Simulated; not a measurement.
Band offset of CaS/LiBr (110) on LiBr by the potential line-up, from a (110) superlattice of 7 layers of CaS and 7 of LiBr (both in the rock salt type), in-plane lattice that of LiBr; the cell holds Ca7S7Li7Br7. Offsets are the edge of LiBr less that of CaS.

Values marked by level come from PBE (plane waves to 420 eV, PAW); HSE06 (plane waves to 420 eV, PAW). Geometries and values that name no level are of the first. Scalar-relativistic, without spin–orbit coupling; PBE gaps are too small against experiment. Its k-point mesh 6×5×1, Fermi–Dirac width 0.01 eV. HSE06 ran on meshes of its own (5×4×5); its edges and gaps are taken over the mesh and over extra points off it, mostly where PBE has its edges.

| quantity (eV) | CaS | LiBr |
|---|---|---|
| valence edge over the bulk's mean potential (HSE06) | 2.553 | -0.120 |
| conduction edge over the same (HSE06) | 5.676 | 6.011 |

In the superlattice the mean electrostatic potential energy in LiBr lies +1.560 eV against that in CaS (PBE).

### Question
Work out the offsets and the type of alignment.

### Answer
Valence: -0.120 − (2.553) + (+1.560) = -1.11 eV. Conduction: 6.011 − (5.676) + (+1.560) = +1.90 eV. The junction is type I (straddling).
